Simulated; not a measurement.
Start of a relaxation of SnSe2 on SnSe2 on SnSe2 on SnSe2 on SnSe2 (SnSe2 octahedral (1T); facing atoms over hollows or bridges):

```
CELL_PARAMETERS angstrom
      3.82388     0.00000     0.00000
     -1.91194     3.31158     0.00000
      0.00000     0.00000    46.30000
ATOMIC_POSITIONS crystal
  Se 0.66667 0.33333 0.19438
  Sn 0.00000 0.00000 0.22873
  Se 0.33333 0.66667 0.26307
  Se 0.66667 0.33333 0.33002
  Sn 0.33333 0.66667 0.36436
  Se 0.00000 0.00000 0.39870
  Se 0.66667 0.33333 0.46566
  Sn 0.00000 0.00000 0.50000
  Se 0.33333 0.66667 0.53434
  Se 0.66667 0.33333 0.60130
  Sn 0.33333 0.66667 0.63564
  Se 0.00000 0.00000 0.66998
  Se 0.66667 0.33333 0.73693
  Sn 0.00000 0.00000 0.77127
  Se 0.33333 0.66667 0.80562
```

The numbers are results of PBE+D3(BJ) (plane waves to 420 eV, PAW), not measurements. No spin–orbit coupling. Its k-point mesh 9×9×1, Fermi–Dirac width 0.01 eV. A dipole correction is on.

Held fixed: the whole cell; free forces relaxed under 0.012 eV/Å.

Problem. What does it relax into, and how much energy is released?

Solution. The energy falls by 0.054 eV, and the end has space group P3m1, which the start had and the run cannot lower; the largest move of an atom within the cell is 0.527 Å (Se13).

```
CELL_PARAMETERS angstrom
      3.82388     0.00000     0.00000
     -1.91194     3.31158     0.00000
      0.00000     0.00000    46.30000
ATOMIC_POSITIONS crystal
  Se 0.66667 0.33333 0.20520
  Sn 0.00000 0.00000 0.23977
  Se 0.33333 0.66667 0.27437
  Se 0.66667 0.33333 0.33514
  Sn 0.33333 0.66667 0.36979
  Se 0.00000 0.00000 0.40433
  Se 0.66667 0.33333 0.46539
  Sn 0.00000 0.00000 0.50004
  Se 0.33333 0.66667 0.53457
  Se 0.66667 0.33333 0.59570
  Sn 0.33333 0.66667 0.63035
  Se 0.00000 0.00000 0.66489
  Se 0.66667 0.33333 0.72555
  Sn 0.00000 0.00000 0.76020
  Se 0.33333 0.66667 0.79470
```
